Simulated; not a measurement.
**TaS2 under a change: uniaxial stress, 1 GPa compression along x**

The reference is TaS2 in the CdI2 type structure (space group P-3m1, No. 164; a = 3.2774 Å, c = 5.5873 Å; layered, stacked along the Cartesian z axis; relaxed with 0.1 eV smearing). Axes: x lies along a and z along c of the hexagonal cell.

The change: uniaxial stress, 1 GPa compression along x; all other stress components relax to zero.

The values are results of PBEsol-D3(BJ)/PAW, no spin-orbit coupling, not measurements. Settings: 20×20×11 k-points, 0.1 eV Fermi–Dirac smearing.

The space group becomes C2/m (No. 12) (base: P-3m1 (No. 164)) and the shortest interatomic distance stays essentially unchanged (2.443 Å against 2.445 Å in the base). The energy is nearly the same and the band gap remains zero. The strain response (xx, yy, zz) comes out as (−0.52, +0.09, +0.09) %.

Final structure:

```
CELL_PARAMETERS angstrom
      3.26037     0.00000     0.00000
     -1.63018     2.84089    -0.00313
      0.00000    -0.00616     5.59221
ATOMIC_POSITIONS crystal
  Ta 0.00000 0.00000 0.00000
  S  0.33325 0.66651 0.27749
  S  0.66675 0.33349 0.72251
```

The three-atom cell leaves out the charge density wave that real 1T-TaS2 forms at low temperature and that opens a gap there, so the zero gap is that of the undistorted structure. Stability under load was not tested beyond the relaxation. All final runs are without spin polarisation. An odd electron count without spin: TaS2.
